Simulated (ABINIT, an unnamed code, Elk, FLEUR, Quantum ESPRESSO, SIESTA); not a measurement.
# NaBr (Fm-3m, 2 atoms in the cell) computed with different codes at matched settings

Self-consistent single point.

```
CELL_PARAMETERS angstrom
      0.00000     2.96450     2.96450
      2.96450     0.00000     2.96450
      2.96450     2.96450     0.00000
ATOMIC_POSITIONS crystal
  Na 0.00000 0.00000 0.00000
  Br 0.50000 0.50000 0.50000
```

Shared settings, as the unnamed code writes them: kpoints.mp_grid.grid = 5 5 5; magnetization.spin_orbit = true; scf.occupations.method = fermi_dirac; scf.occupations.width = 0.0007 Ry. Potentials and cutoffs stand in the table.

```json
[
 {"code": "unnamed code", "model": "PBE with spin-orbit coupling, default PAW files", "pressure (GPa)": "1.18", "gap on the mesh (eV)": "4.051", "cutoff": "default"},
 {"code": "ABINIT", "model": "PBE, spin-orbit coupling, PAW (JTH v2.0 PBE PAW)", "pressure (GPa)": "1.08", "gap on the mesh (eV)": "4.044", "cutoff": "816 eV"},
 {"code": "Quantum ESPRESSO", "model": "PBE, spin-orbit coupling, PseudoDojo fully relativistic norm-conserving (PBE) pseudopotentials", "pressure (GPa)": "1.22", "gap on the mesh (eV)": "4.051", "cutoff": "90 Ry"},
 {"code": "SIESTA", "model": "GGA PBE with spin-orbit coupling, numerical atomic orbitals DZP, PseudoDojo PBE fully relativistic norm-conserving potentials (rewritten from UPF to PSML)", "pressure (GPa)": "–", "gap on the mesh (eV)": "4.149", "cutoff": "grid 350 Ry"},
 {"code": "Elk", "model": "PBE, spin-orbit coupling in second variation, all-electron FP-LAPW, Elk's shipped species files, LAPW+lo basis", "pressure (GPa)": "–", "gap on the mesh (eV)": "4.026", "cutoff": "rgkmax 8"}
]
```

A dash marks a value that a program does not give, or that is left out as unsure.

Gaps are read on the mesh.

The spread over the programs that give each value: pressure within 0.14 GPa.

SIESTA uses small atom-centred bases, whose incompleteness enters pressures, forces and empty levels differently from a plane-wave cutoff. Elk treats all electrons, but the usual bases taken here (sphere radii, linearisation, local orbitals, empty states) were not tested for convergence, so the values are no reference for the others.

The starting cell comes from a database of computed structures (which also holds hypothetical and non-ambient phases and stackings), without a prior relaxation at this level. Its lattice was rescaled by a random factor within 2.5 % of one.

Keys are those of the unnamed code.
